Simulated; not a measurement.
GaP in the zinc blende type, held in plane at the (110) lattices named and relaxed along the normal. Left out are strains over 5 % and unequal in-plane strains.

Values marked by level come from PBE (plane waves to 420 eV, PAW); r2SCAN (plane waves to 500 eV, PAW); PBE with spin-orbit coupling (plane waves to 420 eV, PAW); HSE06 (plane waves to 420 eV, PAW); HSE06 with spin-orbit coupling (plane waves to 420 eV, PAW). Geometries and values that name no level are of the first. Values not marked SOC have no spin–orbit coupling. HSE06 ran on meshes of its own (5×4×5, 5×3×4, 4×3×4, 4×3×5); its edges and gaps are taken over the mesh and over extra points off it, mostly where PBE has its edges.

```tsv
in-plane lattice of	in-plane strain (%)	strain along the normal (%)
Si -3 %	-3.610	2.19
Si -2 %	-2.610	withheld
Si -1 %	-1.620	0.91
ZnS	-1.130	0.61
Si	-0.6300	0.36
AlP	0.04000	0.00
Si +1 %	0.3700	-0.15
Si +2 %	1.360	-0.60
Si +3 %	2.350	-1.03
BeTe	2.870	-1.22
AlAs	4.050	-1.63
```

Q: Fit y = a + b x to the rows shown by least squares, with x the second column and y the third, and predict the withheld row.

A: The fit gives a = 0.143 and b = -0.490, with a root-mean-square miss of 0.132 on the rows shown. At x = -2.610 it predicts 1.42; the run gives 1.54, a miss of -0.12.
